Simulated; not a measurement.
## A constructed model of the (111)A surface of zinc-blende InP, In-terminated, 2x2 Al adatom at H3 (bottom of the slab: 3 H on 4 bottom sites)

The numbers are results of PBE (plane waves to 420 eV, PAW), not measurements.

Slab: 36 atoms, 13.9 Å thick at the start with caps and adatoms (thin: gaps and levels are the slab's own); k 3x3x1, smearing 0.025 eV, dipole-corrected; 8 atoms held, the rest relaxed; start symmetry kept, larger cells not searched; no spin, no spin-orbit, no U. In PBE it lies 0.03 eV a 1x1 cell over the lowest computed structure of the same composition (2x2 Al adatom at T4).

| Quantity | Result |
|---|---|
| gap of the slab on its k-mesh | 0.31 eV |
| highest filled level below the top vacuum level | 4.19 eV |
| energy released by relaxation | 1.41 eV |
| cost | about 8 core-minutes (a rough figure) |
